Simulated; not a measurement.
# epsilon TaN: the defect N vacancy + Al on the Ta site

Computed with PBE, PAW (plane waves to 420 eV). Set-up: 72-site cell; 4×4×4 Γ-centred k-points; start: the N site; Ta(2) 2.17 Å away; no spin–orbit coupling; finite-size errors of tenths of an eV; the starting pair has no symmetry, so none constrained the relaxation; relaxed from one start, so a lower configuration may exist; flagged in the runs: a host that isn't quite at rest in this cell.

Neighbours after relaxation, in Å: of the emptied site: Ta 1.97, Ta 2.15, Ta 2.16, Ta 2.18, Al 2.28; of the Al atom: N 2.06, N 2.07, N 2.14, N 2.15, N 2.17.

Formation energies E_f are those of the neutral cell. Chemical conditions: N-richest allowed (Δμ(N) = -0.67 eV, Δμ(Ta) = -1.66 eV, Δμ(Al) = -2.07 eV, bounded by Ta3N5 (Cmcm), wurtzite AlN; only phases computed here count, gases as isolated molecules at 0 K); Ta-richest allowed (Δμ(N) = -1.91 eV, Δμ(Ta) = -0.41 eV, Δμ(Al) = -0.82 eV, bounded by Ta2N (P-31m), wurtzite AlN; only phases computed here count, gases as isolated molecules at 0 K). Reference phases: Al: fcc Al, N: N2 molecule in a box, Ta: bcc Ta.

The name describes the start; the neighbours show where the atoms ended.

```csv
charge,moment (μB),point group,largest move off a lattice site (Å),"E_f, N-richest allowed (eV)","E_f, Ta-richest allowed (eV)"
0,not spin-polarised,C1,0.11,4.21,2.96
```

Point groups are those of the whole cell at tolerances of 0.03 and 0.1 Å ("near" where only the looser one holds); none is given for unsettled states.

Flagged in the runs: a host that isn't quite at rest in this cell.

All states together cost about 3 core-hours (a rough figure).
